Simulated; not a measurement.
Start of a relaxation of PtTe2 on PtTe2 on PtTe2 on PtTe2 (PtTe2 octahedral (1T); facing atoms over hollows or bridges):

```
CELL_PARAMETERS angstrom
      3.97348     0.00000     0.00000
     -1.98674     3.44113     0.00000
      0.00000     0.00000    38.42000
ATOMIC_POSITIONS crystal
  Te 0.66667 0.33333 0.23425
  Pt 0.00000 0.00000 0.27043
  Te 0.33333 0.66667 0.30661
  Te 0.00000 0.00000 0.38730
  Pt 0.66667 0.33333 0.42348
  Te 0.33333 0.66667 0.45966
  Te 0.66667 0.33333 0.54034
  Pt 0.00000 0.00000 0.57652
  Te 0.33333 0.66667 0.61270
  Te 0.00000 0.00000 0.69339
  Pt 0.66667 0.33333 0.72957
  Te 0.33333 0.66667 0.76575
```

The numbers are results of PBE+D3(BJ) (plane waves to 420 eV, PAW), not measurements. Scalar-relativistic, without spin–orbit coupling. Its k-point mesh 12×12×1, Fermi–Dirac width 0.05 eV. A dipole correction is on.

Held fixed: the whole cell; free forces relaxed under 0.012 eV/Å.

Question: What does it relax into, and how much energy is released?

Answer: The energy falls by 0.200 eV, and the end has space group P3m1, which the start had and the run cannot lower; the largest move of an atom within the cell is 0.581 Å (Te3).

```
CELL_PARAMETERS angstrom
      3.97348     0.00000     0.00000
     -1.98674     3.44113     0.00000
      0.00000     0.00000    38.42000
ATOMIC_POSITIONS crystal
  Te 0.66667 0.33333 0.24822
  Pt 0.00000 0.00000 0.28514
  Te 0.33333 0.66667 0.32174
  Te 0.00000 0.00000 0.39185
  Pt 0.66667 0.33333 0.42828
  Te 0.33333 0.66667 0.46511
  Te 0.66667 0.33333 0.53525
  Pt 0.00000 0.00000 0.57172
  Te 0.33333 0.66667 0.60850
  Te 0.00000 0.00000 0.67832
  Pt 0.66667 0.33333 0.71451
  Te 0.33333 0.66667 0.75137
```
